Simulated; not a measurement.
CdO in the rock salt type, held in plane at the (001) lattices named and relaxed along the normal at PBE; tensile side. Left out are strains over 5 %, unequal in-plane strains and gaps under 0.1 eV.

Methods: PBE (plane waves to 420 eV, PAW); HSE06 (plane waves to 420 eV, PAW). Geometries and values that name no level are of the first. Spin–orbit coupling is left out; PBE gaps are too small against experiment. HSE06 ran on meshes of its own (6×6×4); its edges and gaps are taken over the mesh and over extra points off it, mostly where PBE has its edges.

```csv
in-plane lattice of,in-plane strain (%),HSE06 gap (eV)
CaO -1 %,0.3200,0.77
CdO +1 %,1.000,0.72
CaO,1.330,0.70
CdO +2 %,2.000,withheld
CaO +3 %,4.370,0.55
```

Problem. Fit y = a + b x to the rows shown by least squares, with x the second column and y the third, and predict the withheld row.

Solution. The fit gives a = 0.777 and b = -0.0526, with a root-mean-square miss of 0.007 on the rows shown. At x = 2.000 it predicts 0.67; the run gives 0.66, a miss of +0.01.
